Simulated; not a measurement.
Model: C(100) 2x1 dimer surface, 2 rows of 3 dimers, 6 layers, bottom layer H-capped and fixed; cell 10.1 x 7.5 Å; about 4 Å thick over the host's atoms, 24 atoms held. Method: PBE-D3(BJ) (plane waves to 420 eV, PAW). Sampling: 1x2x1 k points. The slab states were run without spin polarisation. Results hold for this slab, coverage and mesh. Each barrier is the saddle point's height over the relaxed start (climbing-image NEB, finished by a saddle search where needed); no vibrational corrections are included. A partial Hessian shows a single imaginary mode at the top, within the atoms moved. The ends were relaxed from one prepared geometry each.

Step: CH4 dissociates at its C-H bond, C on C and H on C (intradimer).

Start:

```csv
atom,x (Å),y (Å),z (Å)
C(42),6.223,0.629,6.279
C(43),7.611,0.629,6.278
C(44),5.743,1.886,5.584
C(45),8.091,1.886,5.582
C(46),6.917,1.886,4.566
C(47),9.432,1.886,4.720
C(56),6.226,3.144,6.274
C(57),7.613,3.144,6.280
C(58),5.743,4.401,5.584
C(59),8.091,4.401,5.582
C(60),6.917,4.402,4.566
C(61),9.432,4.402,4.720
C(62),6.917,3.144,3.764
C(70),6.223,5.659,6.279
C(71),7.611,5.659,6.278
C(a0),4.603,2.974,9.261
H(a1),5.147,2.047,9.045
H(a2),5.286,3.826,9.168
H(a3),4.197,2.934,10.277
H(a4),3.776,3.088,8.549
```

End:

```
atom   x (Å)  y (Å)  z (Å)
-----  -----  -----  -----
C(42)  6.224  0.635  6.261
C(43)  7.615  0.636  6.262
C(44)  5.743  1.904  5.575
C(45)  8.094  1.902  5.571
C(46)  6.916  1.913  4.588
C(47)  9.431  1.886  4.708
C(56)  6.093  3.144  6.429
C(57)  7.742  3.144  6.397
C(58)  5.743  4.383  5.575
C(59)  8.094  4.385  5.571
C(60)  6.916  4.375  4.588
C(61)  9.431  4.402  4.708
C(62)  6.916  3.144  3.765
C(70)  6.224  5.652  6.261
C(71)  7.615  5.652  6.262
C(a0)  5.508  3.144  7.829
H(a1)  8.176  3.144  7.402
H(a2)  5.825  4.039  8.379
H(a3)  5.834  2.254  8.382
H(a4)  4.408  3.138  7.800
```

Task: Give the geometry at the top of the path.

Result: 
```
atom   x (Å)  y (Å)  z (Å)
-----  -----  -----  -----
C(42)   6.22   0.63   6.29
C(43)   7.62   0.63   6.24
C(44)   5.74   1.89   5.58
C(45)   8.10   1.91   5.59
C(46)   6.93   1.90   4.58
C(47)   9.43   1.89   4.71
C(56)   6.19   3.14   6.31
C(57)   7.77   3.14   6.41
C(58)   5.74   4.40   5.58
C(59)   8.10   4.38   5.59
C(60)   6.93   4.38   4.58
C(61)   9.43   4.40   4.71
C(62)   6.92   3.14   3.77
C(70)   6.22   5.66   6.29
C(71)   7.62   5.66   6.24
C(a0)   5.28   3.16   8.10
H(a1)   6.44   3.14   7.60
H(a2)   5.41   4.11   8.62
H(a3)   5.47   2.26   8.70
H(a4)   4.30   3.10   7.61
```
It lies 1.68 eV over the start.
